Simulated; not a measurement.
(Ge)5/(AlAs)5 zinc blende (110) superlattice on Ge (the substrate's cell is 0.3 % off cubic on its mesh, so the two in-plane strains differ), space group Pmm2.

The geometry comes from a PBE relaxation.

```xyz
20
Lattice="4.0777 0.0000 0.0000 0.0000 5.7507 0.0000 0.0000 0.0000 20.3312" Properties=species:S:1:pos:R:3 pbc="T T T"
Ge     0.0000    -0.0161     0.0587
Ge     2.0388     1.4161    -0.0291
Ge     2.0388     2.7766     2.0488
Ge     0.0000     4.2147     2.0464
Ge     0.0000    -0.0825     4.0843
Ge     2.0388     1.3536     4.0843
Ge     2.0388     2.7766     6.1199
Ge     0.0000     4.2147     6.1223
Ge     0.0000    -0.0161     8.1099
Ge     2.0388     1.4161     8.1977
Al     2.0388     2.9171    10.1929
As     0.0000     4.3591    10.2123
Al     0.0000     0.0849    12.2265
As     2.0388     1.5104    12.2378
Al     2.0388     2.9514    14.2499
As     0.0000     4.3817    14.2499
Al     0.0000     0.0849    16.2734
As     2.0388     1.5104    16.2620
Al     2.0388     2.9171    18.3070
As     0.0000     4.3591    18.2875
```

Method: HSE06 (plane waves to 420 eV, PAW). Scalar-relativistic, without spin–orbit coupling. Its k-point mesh 4×3×1, Fermi–Dirac width 0.01 eV. HSE06 ran on meshes of its own (4×3×1); its edges and gaps are taken over the mesh and over extra points off it, mostly where PBE has its edges.

Question: List the levels next to the gap at (0.000, 0.000, -0.500) of this cell's own (folded) zone, from the top of the valence band (the table ends after a fixed count of bands, which can cut a degenerate set).

Answer: 
```csv
band,E − E_v (eV)
v4,-0.708
v3,-0.411
v2,-0.294
v1,0.000
c1,1.433
c2,1.462
c3,1.551
c4,1.918
```
